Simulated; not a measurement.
Take Pt in the fcc (Cu type) structure (space group Fm-3m, No. 225; a = 3.972 Å; relaxed with 0.1 eV smearing) as the base. Axes: x, y, z lie along the cube axes.

(Cell as relaxed with PBE.)

Levels (PAW): PBE (420 eV, scalar-relativistic without spin-orbit coupling); r2SCAN (500 eV, spin-orbit coupling left out).

Each level relaxes its own structure.

```csv
base,PBE,r2SCAN
volume per atom,15.67 Å³,15.31 Å³
lattice parameter a,397.2 pm,394.2 pm
band gap,zero,zero
```

One thing is altered: biaxial strain −0.31 %, plane normal [001], relaxed out of plane (Cartesian); in-plane vectors clamped, the third vector and the atoms free.

| quantity | PBE | r2SCAN |
|---|---|---|
| pressure (mean of the normal stresses, compression positive) | 0.5 GPa | 0.5 GPa |
| shortest interatomic distance | 280.0 pm | 277.9 pm |
| energy relative to the base (free energy F) | +0.2 meV/atom | +0.2 meV/atom |

PBE's shortest interatomic distance lies 2.1 pm above r2SCAN's (0.8 %); the two agree on the pressure and energy relative to the base. Neither level is exact; r2SCAN is the comparison here, not a measurement.

No phonon test of stability was made. The final runs are not spin-polarised.
